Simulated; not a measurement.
Start from TlCl in the CsCl type structure (space group Pm-3m, No. 221; a = 3.900 Å). Axes: x, y, z lie along the cube axes.

Structures relaxed with PBE, without spin-orbit coupling.

Base:

Simulated powder pattern, Cu Kα1, λ = 1.54056 Å (kinematic, ideal powder, no thermal factors, no anomalous dispersion; the 8 strongest lines at most, above 2 %, up to 2θ = 90°):

```
2θ (°)  I/Imax (%)    hkl
------  ----------  -----
22.78           56  (100)
32.44          100  (110)
40.01           19  (111)
46.53           18  (200)
52.42           27  (210)
57.87           38  (211)
72.67           13  (300)
77.30           17  (310)
```

After one change:

Simulated powder pattern, Cu Kα1, λ = 1.54056 Å (kinematic, ideal powder, no thermal factors, no anomalous dispersion; the 8 strongest lines at most, above 2 %, up to 2θ = 90°):

```json
[
 {"2θ (°)": "22.44", "I/Imax (%)": "58"},
 {"2θ (°)": "23.00", "I/Imax (%)": "27"},
 {"2θ (°)": "31.95", "I/Imax (%)": "52"},
 {"2θ (°)": "32.35", "I/Imax (%)": "100"},
 {"2θ (°)": "39.73", "I/Imax (%)": "29"},
 {"2θ (°)": "45.81", "I/Imax (%)": "19"},
 {"2θ (°)": "57.19", "I/Imax (%)": "39"},
 {"2θ (°)": "57.96", "I/Imax (%)": "19"}
]
```

### Question
Which of these changes matches the shifts?
A. biaxial strain −1.50 %, plane normal [001], relaxed out of plane
B. biaxial strain −2.50 %, plane normal [001], relaxed out of plane
C. biaxial strain +1.00 %, plane normal [001], relaxed out of plane
D. biaxial strain +1.50 %, plane normal [001], relaxed out of plane

### Answer
D, biaxial strain +1.50 %, plane normal [001], relaxed out of plane. Its volume per atom is 30.27 Å³ against 29.66 Å³, and its space group is P4/mmm (No. 123).

Stability against distortions was not tested.
